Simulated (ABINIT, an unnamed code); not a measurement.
An ABINIT input for a self-consistent single point of Mg3Sc (P6_3/mmc, 8 atoms in the cell) (DFT, LDA (PW92), plane waves, norm-conserving pseudopotentials (PseudoDojo nc-sr-04 LDA standard)):

```
# Mg3Sc, PseudoDojo nc-sr-04 LDA standard
pp_dirpath "./"
pseudos "Mg.upf, Sc.upf"
acell 3*1.0 Angstrom
rprim
         6.2763304489   -0.0000001042    0.0000000000
        -3.1381651342    5.4354616633    0.0000000000
         0.0000000000    0.0000000000    4.9882800000
natom 8
ntypat 2
znucl 12 21
typat 1 1 1 1 1 1 2 2
xcart
         0.0000000301    1.8113132273    1.2470700000
         3.1381652846    3.6241483318    3.7412100000
         4.7076871948    0.9056565355    3.7412100000
        -1.5695218802    4.5298050236    1.2470700000
         1.5695220305    4.5298049716    1.2470700000
         1.5686432841    0.9056565876    3.7412100000
         3.1381652545    1.8118204850    1.2470700000
         0.0000000601    3.6236410742    3.7412100000
      Angstrom
ecut 1143 eV
occopt 3
tsmear 0.00367493
nband 52
kptopt 1
ngkpt 4 4 5
nshiftk 1
shiftk 0 0 0
nstep 100
tolvrs 1.0e-11
prtwf 0
prtden 0
enunit 1
```

**Question.** Translate this input to the unnamed code.

**Answer.** This is the input that was run; spellings and numerical settings could be chosen otherwise.

Unnamed-code input:
```yaml
# Mg3Sc
crystal:
  lattice:
    - [6.276330, 0.000000, 0.000000]
    - [-3.138165, 5.435462, 0.000000]
    - [0.000000, 0.000000, 4.988280]
  atoms:
    - { symbol: Mg, position: [0.166620, 0.333240, 0.250000] }
    - { symbol: Mg, position: [0.833380, 0.666760, 0.750000] }
    - { symbol: Mg, position: [0.833380, 0.166620, 0.750000] }
    - { symbol: Mg, position: [0.166620, 0.833380, 0.250000] }
    - { symbol: Mg, position: [0.666760, 0.833380, 0.250000] }
    - { symbol: Mg, position: [0.333240, 0.166620, 0.750000] }
    - { symbol: Sc, position: [0.666667, 0.333333, 0.250000] }
    - { symbol: Sc, position: [0.333333, 0.666667, 0.750000] }
basis:
  ecutwfc: 420.0 eV
kpoints:
  mp_grid: { grid: [4, 4, 5] }
hamiltonian:
  xc: lda
  pseudopotentials: { paw: { folder: ./paw }, kind: paw }
scf:
  occupations: { method: fermi_dirac, width: 0.1 eV }
output:
  forces: true
  eigenvalues: true
  stress: true
```

Basis settings and potentials, where a program has them, do not carry over. This input uses DFT, LDA (PW92), plane waves, PAW files made with PBE. LDA parametrisations can differ slightly between programs.

The starting cell comes from a database of computed structures (which also holds hypothetical and non-ambient phases and stackings), without a prior relaxation at this level. Its lattice was rescaled by a random factor within 2.5 % of one.
